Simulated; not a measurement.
**Effect of biaxial strain −0.80 %, plane normal [001], relaxed out of plane on Mg2Sn**

The reference is Mg₂Sn (space group Fm-3m, No. 225; a = 6.746 Å). Axes: x, y, z lie along the cube axes.

It is then changed as follows: compressive biaxial strain of 0.80 % in the plane normal to [001], as in epitaxy on a mismatched substrate; the out-of-plane cell vector and the atoms relax.

The values are results of Kohn–Sham DFT with the PBEsol functional, run with PAW and 420 eV plane waves, scalar-relativistic without spin-orbit coupling, not measurements. Γ-centred 12×12×12 mesh, Fermi–Dirac width 0.05 eV.

```json
[
 {"quantity": "space group", "base": "Fm-3m (No. 225)", "changed": "I4/mmm (No. 139)", "shift": "–"},
 {"quantity": "shortest interatomic distance", "base": "2.921 Å", "changed": "2.911 Å", "shift": "-0.010 Å"},
 {"quantity": "energy relative to the base (free energy F)", "base": "0 meV/atom", "changed": "+0.9 meV/atom", "shift": "+0.9 meV/atom"},
 {"quantity": "band gap", "base": "zero", "changed": "zero", "shift": "–"},
 {"quantity": "out-of-plane strain (rough)", "base": "–", "changed": "+0.59 %", "shift": "–"},
 {"quantity": "mean in-plane stress (compression positive) (rough)", "base": "–", "changed": "+0.7 GPa", "shift": "–"}
]
```

Without a gap, meshes like the base's 12×12×12 leave anisotropic stresses uncertain by several tenths of a GPa, and small strain energies with them. Whether these cells are dynamically stable was not tested.
